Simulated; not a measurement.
## Defect calculation: Cu vacancy + Pt on the Cu site in fcc Cu

All values below come from PBE, PAW (plane waves to 420 eV). Cell and caveats: 32-site cell; 6×6×6 shifted k-points; start: the Cu site; Cu 2.57 Å away; no spin–orbit coupling; no Hubbard U; finite-size errors of tenths of an eV; the relaxation kept the symmetry of the starting site; relaxed from one start, so a lower configuration may exist.

Neighbours after relaxation, in Å: of the emptied site: Pt 2.50, Cu 2.53, Cu 2.53, Cu 2.54, Cu 2.54, Cu 2.54, Cu 2.54, Cu 2.55 (the shell may go on); of the Pt atom: Cu 2.57, Cu 2.57, Cu 2.57, Cu 2.57, Cu 2.60, Cu 2.60, Cu 2.63, Cu 2.63 (the shell may go on).

Formation energies E_f are those of the neutral cell. Chemical conditions: host crystal and elements as references (Δμ(Cu) = 0.00 eV, Δμ(Pt) = 0.00 eV; Pt taken from its element, since no compound that bounds it was computed at this level; only phases computed here count, gases as isolated molecules at 0 K). Reference phases: Cu: fcc Cu, Pt: fcc Pt.

The name describes the start; the neighbours show where the atoms ended.

| charge | moment (μB) | point group | largest move off a lattice site (Å) | E_f, host crystal and elements as references (eV) |
|---|---|---|---|---|
| 0 | not spin-polarised | C2v | 0.06 | 0.56 |

Point groups are those of the whole cell at tolerances of 0.03 and 0.1 Å ("near" where only the looser one holds); none is given for unsettled states.

All states together cost about 50 core-minutes (a rough figure).
